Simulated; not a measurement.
# TaC, response to strain

The reference is TaC in the rock salt structure (space group Fm-3m, No. 225; a = 4.462 Å; relaxed with 0.1 eV smearing). Axes: x, y, z lie along the cube axes.

Strains are applied to the cell and any free atomic positions relax; under biaxial strain the out-of-plane vector relaxes too.

Computed with plane-wave PAW DFT at the r2SCAN level (unnamed code 500 eV), scalar-relativistic without spin-orbit coupling.

Candidates:
(a) biaxial strain −3.41 %, plane normal [001], relaxed out of plane
(b) biaxial strain +3.53 %, plane normal [001], relaxed out of plane
(c) uniaxial strain ε_yy = +0.54 %

Notes on the quantities. energy relative to the base: free energy F.

### Question
Order them by energy relative to the base, highest first.

### Answer
(a) biaxial strain −3.41 %, plane normal [001], relaxed out of plane (+76 meV/atom), (b) biaxial strain +3.53 %, plane normal [001], relaxed out of plane (+63 meV/atom), (c) uniaxial strain ε_yy = +0.54 % (+0.7 meV/atom)

Stability against distortions was not tested. All final runs are without spin polarisation. An odd electron count without spin: TaC.
